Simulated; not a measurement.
# Bi: response to strain

Base system: Bi (space group R-3m, No. 166; relaxed with 0.1 eV smearing).

```
Bi
1.0
    2.26657     1.30860     3.88439
   -2.26657     1.30860     3.88439
    0.00000    -2.61721     3.88439
Bi
2
Cartesian
  0.00000   0.00000   2.76620
  0.00000   0.00000   8.88697
```

Cartesian axes are those of the cell as printed.

Strains are applied to the cell and any free atomic positions relax; under biaxial strain the out-of-plane vector relaxes too.

Levels (PAW, earlier PAW set): PBE-D3(BJ) (420 eV, scalar-relativistic without spin-orbit coupling); r2SCAN+rVV10 (500 eV, no spin-orbit coupling).

The base cell above is that of PBE-D3(BJ); each level relaxes its own structures.

Notes on the quantities. pressure: mean of the normal stresses, compression positive.

```json
[
 {"case": "biaxial strain +0.33 %, plane normal [001], relaxed out of plane", "pressure, PBE-D3(BJ)": "-0.1 GPa", "pressure, r2SCAN+rVV10": "-0.2 GPa"},
 {"case": "isotropic strain +5.10 %", "pressure, PBE-D3(BJ)": "-4.1 GPa", "pressure, r2SCAN+rVV10": "-3.9 GPa"},
 {"case": "uniaxial strain ε_xx = −3.93 %", "pressure, PBE-D3(BJ)": "1.8 GPa", "pressure, r2SCAN+rVV10": "1.8 GPa"},
 {"case": "uniaxial strain ε_yy = −1.05 %", "pressure, PBE-D3(BJ)": "0.5 GPa", "pressure, r2SCAN+rVV10": "0.5 GPa"},
 {"case": "uniaxial strain ε_yy = +0.83 %", "pressure, PBE-D3(BJ)": "-0.3 GPa", "pressure, r2SCAN+rVV10": "-0.3 GPa"}
]
```

The two levels differ by at most about 0.2 GPa. They put the cases in the same order.

Whether these cells are dynamically stable was not tested.
